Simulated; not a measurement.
Start from Pd in the fcc (Cu type) structure (space group Fm-3m, No. 225; a = 3.945 Å; relaxed with 0.1 eV smearing). Axes: x, y, z lie along the cube axes.

The values are results of plane-wave PAW DFT at the PBE level (unnamed code 420 eV), without spin-orbit coupling, earlier PAW set, not measurements.

Strains are applied to the cell and any free atomic positions relax; under biaxial strain the out-of-plane vector relaxes too.

One change was made to it. Results:

The pressure goes from zero to 16.0 GPa; the energy increases by 53 meV/atom.

**Question.** Which change produced these results?
A) biaxial strain −1.19 %, plane normal [111], relaxed out of plane
B) isotropic strain +3.16 %
C) biaxial strain −0.52 %, plane normal [001], relaxed out of plane
D) isotropic strain −2.55 %

**Answer.** D, isotropic strain −2.55 %. For comparison, the energy relative to the base in the other runs: biaxial strain −0.52 %, plane normal [001], relaxed out of plane gives +0.4 meV/atom; biaxial strain −1.19 %, plane normal [111], relaxed out of plane gives +3.9 meV/atom; isotropic strain +3.16 % gives +62 meV/atom.

Stability against distortions was not tested. The final runs are not spin-polarised. Pd lies near a magnetic instability that expansion can trigger; it was not tested.
